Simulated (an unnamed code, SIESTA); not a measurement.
A SIESTA input for a self-consistent single point of CaCoF6 (R-3, 8 atoms in the cell) (DFT, GGA PBEsol, numerical atomic orbitals DZP, PseudoDojo PBEsol standard norm-conserving potentials (rewritten from UPF to PSML)):

```
# files in the folder: Ca.psml Co.psml F.psml (PseudoDojo PBEsol standard)
SystemName  CaCoF6
SystemLabel cacof6

NumberOfAtoms                8
NumberOfSpecies              3
%block ChemicalSpeciesLabel
  1 20 Ca
  2 27 Co
  3 9 F
%endblock ChemicalSpeciesLabel
LatticeConstant              5.620223 Ang
%block LatticeVectors
     0.466398753    0.269275436    0.842592901
    -0.466398753    0.269275436    0.842592901
     0.000000000   -0.538550872    0.842592901
%endblock LatticeVectors
AtomicCoordinatesFormat      Bohr
%block AtomicCoordinatesAndAtomicSpecies
     0.000000000    0.000000000   13.423367170  1
     0.000000000    0.000000000    0.000000000  2
    -1.382301301    3.231208228   15.881516809  3
     1.382301301   -3.231208228   10.965217532  3
    -2.107157858   -2.812712114   15.881516809  3
     2.107157858    2.812712114   10.965217532  3
     3.489459159   -0.418496114   15.881516809  3
    -3.489459159    0.418496114   10.965217532  3
%endblock AtomicCoordinatesAndAtomicSpecies

XC.functional                GGA
XC.authors                   PBEsol
PAO.BasisSize                DZP
PAO.EnergyShift              0.01 Ry
MeshCutoff                   350 Ry
%block kgrid.MonkhorstPack
    4   0   0  0.0
    0   4   0  0.0
    0   0   4  0.0
%endblock kgrid.MonkhorstPack
OccupationFunction           FD
ElectronicTemperature        580.23 K
Spin                         polarized
%block DM.InitSpin
  1 +0.00
  2 +3.00
  3 +0.00
  4 +0.00
  5 +0.00
  6 +0.00
  7 +0.00
  8 +0.00
%endblock DM.InitSpin

MaxSCFIterations             150
SCF.Mixer.Method             Pulay
SCF.Mixer.Weight             0.1
SCF.Mixer.History            6
SCF.DM.Tolerance             1.0E-05
Diag.ParallelOverK           true
WriteForces                  true
Charge.Mulliken              end
```

Q: Write the same calculation as an input for the unnamed code.

A: This is the input that was run; spellings and numerical settings could be chosen otherwise.

Unnamed-code input:
```yaml
crystal:
  lattice:
    - [2.621265, 1.513388, 4.735560]
    - [-2.621265, 1.513388, 4.735560]
    - [0.000000, -3.026776, 4.735560]
  atoms:
    - { symbol: Ca, position: [0.500000, 0.500000, 0.500000] }
    - { symbol: Co, position: [0.000000, 0.000000, 0.000000], spin: 3.0 }
    - { symbol: F, position: [0.640340, 0.919397, 0.214950] }
    - { symbol: F, position: [0.359660, 0.080603, 0.785050] }
    - { symbol: F, position: [0.214950, 0.640340, 0.919397] }
    - { symbol: F, position: [0.785050, 0.359660, 0.080603] }
    - { symbol: F, position: [0.919397, 0.214950, 0.640340] }
    - { symbol: F, position: [0.080603, 0.785050, 0.359660] }
basis:
  ecutwfc: 30.9 Ry
kpoints:
  mp_grid: { grid: [4, 4, 4] }
hamiltonian:
  xc: pbesol
  pseudopotentials: { paw: { folder: ./paw }, kind: paw }
magnetization:
  spin_polarized: true
scf:
  occupations: { method: fermi_dirac, width: 0.0037 Ry }
output:
  forces: true
  eigenvalues: true
  stress: true
```

Basis, cutoffs, solver keys and any potentials are the target program's own. This input uses DFT, PBEsol, plane waves, PAW files made with PBE. The width in Ry is rounded to four decimals.

The starting cell comes from a database of computed structures (which also holds hypothetical and non-ambient phases and stackings), without a prior relaxation at this level.
